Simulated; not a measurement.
SnO: strain tensor (xx, yy, zz, yz, xz, xy) = (−0.41, +1.40, −2.04, −2.18, −0.09, −0.44) %

Base system: SnO (space group Cmce, No. 64; a = 4.509 Å, b = 5.163 Å, c = 12.144 Å; not the common tetragonal form). Axes: x, y, z lie along a, b, c of the conventional cell.

Modification: the symmetric strain tensor [-0.0041 -0.0043 -0.0009; -0.0043 0.0140 -0.0217; -0.0009 -0.0217 -0.0204], atoms relaxed at fixed cell.

Method: r2SCAN+rVV10, PAW, 500 eV (without spin-orbit coupling). k-mesh 10×10×3 (Γ-centred); smearing 0.05 eV (Fermi–Dirac).

- Shortest interatomic distance = 2.134 Å (base 2.136 Å)
- Energy relative to the base (free energy F) = +1.8 meV/atom
- Pressure (mean of the normal stresses, compression positive) = 0.32 GPa (base 0.00 GPa)
- Band gap = 1.48 eV (base 1.64 eV)
- Gap character = indirect, Γ → Y–Γ (25 % along)
- Valence-band top at Γ (three highest levels, from the VBM) = 0.00, -1.79, -2.69 eV (base 0.00, -1.71, -2.67 eV)
- Largest internal atomic displacement = 0.091 Å
- Stress (xx, yy, zz, yz, xz, xy; compression positive) = (0.39, -0.33, 0.91, 0.29, 0.01, -0.22) GPa

Whether these cells are dynamically stable was not tested. k-point labels follow each cell's own Brillouin zone.
